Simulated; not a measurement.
Start from SiS2 (space group I-42d, No. 122; a = 5.5559 Å, c = 8.6945 Å). Axes: x, y, z lie along a, b, c of the conventional cell.

All numbers come from r2SCAN, PAW, 500 eV (spin-orbit coupling left out), earlier PAW set.

Strains are applied to the cell and any free atomic positions relax; under biaxial strain the out-of-plane vector relaxes too.

One change was made to it. Results:

```json
[
 {"quantity": "electron mass", "base": "0.38 mₑ along c, 0.61 mₑ across (at Γ)", "after": "0.39 mₑ along z, 0.65 mₑ across (at Γ)"},
 {"quantity": "energy relative to the base (free energy F)", "base": "0 meV/atom", "after": "+1.7 meV/atom"}
]
```

Task: Name the change that was made.
A) uniaxial strain ε_xx = −0.38 %
B) strain tensor (xx, yy, zz, yz, xz, xy) = (−1.69, −0.01, +1.66, −0.94, +0.19, +1.77) %
C) biaxial strain +4.43 %, plane normal [001], relaxed out of plane
D) strain tensor (xx, yy, zz, yz, xz, xy) = (+1.15, +0.96, +0.23, +0.50, −0.29, +0.81) %
E) strain tensor (xx, yy, zz, yz, xz, xy) = (−1.85, +0.58, +1.92, +2.18, −0.80, −0.64) %

Result: D, strain tensor (xx, yy, zz, yz, xz, xy) = (+1.15, +0.96, +0.23, +0.50, −0.29, +0.81) %. For comparison, the electron mass in the other runs: strain tensor (xx, yy, zz, yz, xz, xy) = (−1.85, +0.58, +1.92, +2.18, −0.80, −0.64) % gives 0.39 mₑ along z, 0.59 mₑ across (at Γ); biaxial strain +4.43 %, plane normal [001], relaxed out of plane gives 0.39 mₑ out of plane, 0.82 mₑ in plane (at Γ); uniaxial strain ε_xx = −0.38 % gives 0.38 mₑ along z, 0.61 mₑ across (at Γ); strain tensor (xx, yy, zz, yz, xz, xy) = (−1.69, −0.01, +1.66, −0.94, +0.19, +1.77) % gives 0.39 mₑ along z, 0.58 mₑ across (at Γ).

The levels and masses belong to the bands next to the band gap. Masses are band curvatures over ±0.01 Å⁻¹ around the edge. Stability against distortions was not tested.
